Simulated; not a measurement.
## PbTe, pressure series

Take PbTe in the rock salt structure (space group Fm-3m, No. 225; a = 6.5342 Å) as the base.

Cell and atoms are relaxed at each pressure.

Method: r2SCAN/PAW, no spin-orbit coupling.

Candidates:
(a) pressure 1.5 GPa
(b) pressure −1 GPa
(c) pressure 10 GPa

For the base:

| Quantity | Value |
|---|---|
| Band gap | 1.09 eV |

Order them by band gap, highest first.

(b) pressure −1 GPa (1.14 eV), (a) pressure 1.5 GPa (1.02 eV), (c) pressure 10 GPa (0.65 eV)

With Pb and Te present, leaving out spin-orbit coupling can change the band edges. Load acts through the strain it causes; cell and atoms are relaxed under it. Whether these cells are dynamically stable was not tested. No other phases were tried under pressure.
